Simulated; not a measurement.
## Pressure series in K3P

Base system: K₃P (space group P6_3/mmc, No. 194; a = 5.6746 Å, c = 10.0338 Å).

Cell and atoms are relaxed at each pressure.

Calculations: r2SCAN/PAW, scalar-relativistic without spin-orbit coupling.

Notes on the quantities. enthalpy: H = E + PV relative to the base's energy.

```tsv
variant	band gap	enthalpy	smallest direct gap	density
base	0.61 eV	–	0.71 eV	1.76 g/cm³
pressure −2 GPa	0.33 eV	-0.47 eV/atom	0.34 eV	1.46 g/cm³
pressure −1 GPa	0.50 eV	-0.23 eV/atom	0.56 eV	1.63 g/cm³
pressure 0.9 GPa	0.69 eV	+0.19 eV/atom	0.80 eV	1.85 g/cm³
pressure 2.1 GPa	0.77 eV	+0.43 eV/atom	0.91 eV	1.96 g/cm³
pressure 4.5 GPa	0.88 eV	+0.88 eV/atom	1.07 eV	2.13 g/cm³
pressure 9 GPa	1.01 eV	+1.65 eV/atom	1.27 eV	2.38 g/cm³
pressure 15 GPa	1.10 eV	+2.57 eV/atom	1.42 eV	2.64 g/cm³
pressure 22.5 GPa	1.13 eV	+3.61 eV/atom	1.54 eV	2.90 g/cm³
pressure 30 GPa	1.13 eV	+4.57 eV/atom	1.58 eV	3.12 g/cm³
```

Load acts through the strain it causes; cell and atoms are relaxed under it. Stability against distortions was not tested. Competing high-pressure phases were not computed.
